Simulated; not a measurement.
A junction of MgTe and CdTe (zinc blende or diamond type) with the (110) plane, the lattice of CdTe, plain interfaces has a valence offset of +0.53 eV and a conduction offset of -1.01 eV (CdTe less MgTe; cell of 7/7 layers).

Plane-wave PAW runs of the program at 420 eV without spin–orbit coupling: superlattices relaxed at PBE give the line-up of the potential, and HSE06 the edges of the strained bulks, on coarser meshes and at the points of PBE's edges. Conduction edges are the lowest valleys, and lattices are PBE's, which mostly lie over measured ones. Materials are held in the type named, stable or not, and perovskites are cubic and untilted by symmetry.

The pair is picked from cases where an offset moves by 0.05 eV or more; larger jumps than 0.2 eV per 1 % of strain, or 0.6 eV, are left out as doubtful line-ups.

Task: How do they change on going to the lattice of MgTe, all else kept?

Result: The valence offset moves by +0.19 eV to +0.72 eV, and the conduction offset stays within 0.05 eV, at -1.03 eV.
